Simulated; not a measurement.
For rock-salt CsH, PBE (PAW) gives:

```
Item                          Value
-------------------  --------------
lattice parameter a         6.434 Å
formation enthalpy   -0.160 eV/atom
```

Question: What does r²SCAN-D4 (plane waves, PAW) give for the same quantities?

Answer: 
- lattice constant a: 6.305 Å (falls by 2.0 %)
- formation enthalpy: -0.316 eV/atom (moves by -0.156 eV/atom)

For comparison: formation enthalpy -0.281 eV/atom (measured, 298 K, copied from a table, unchecked, not corrected to a static lattice; as tabulated in the CRC Handbook).

Changes are worked out from the printed values.

Unless a cell is named, each level is at its own relaxed cell (PBE 33.29, r²SCAN-D4 31.33 Å³/atom).

The program's density-functional and Hartree–Fock values are scalar-relativistic unless marked +SOC, with PAW data made under PBE.
